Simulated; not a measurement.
Band offsets of ZnSe less AlP at a (110) junction, both in the zinc blende type on the lattice of GaAs, plain interfaces, from a 7/7 superlattice relaxed at PBE. Every level ran on that geometry; hybrids on coarser meshes.

Values marked by level come from PBE (plane waves to 420 eV, PAW); HSE06 (plane waves to 420 eV, PAW). Geometries and values that name no level are of the first. No spin–orbit coupling; PBE gaps are too small against experiment. Its k-point mesh 6×4×1, Fermi–Dirac width 0.01 eV. HSE06 ran on meshes of its own (5×4×5, 4×3×1); its edges and gaps are taken over the mesh and over extra points off it, mostly where PBE has its edges.

```json
[
 {"level": "PBE", "valence offset (eV)": "-0.28", "conduction offset (eV)": "-0.52", "alignment": "type II"},
 {"level": "HSE06 edges, PBE line-up", "valence offset (eV)": "?", "conduction offset (eV)": "?", "alignment": "?"},
 {"level": "HSE06", "valence offset (eV)": "?", "conduction offset (eV)": "?", "alignment": "–"}
]
```

### Question
Some entries are withheld; supply them.

### Answer

- HSE06 edges, PBE line-up, valence offset (eV): -0.45
- HSE06 edges, PBE line-up, conduction offset (eV): -0.26
- HSE06 edges, PBE line-up, alignment: type II
- HSE06, valence offset (eV): -0.43
- HSE06, conduction offset (eV): -0.24

Against the last row, PBE's valence offset differs by +0.15 eV and its conduction offset by -0.28 eV (PBE less that row).
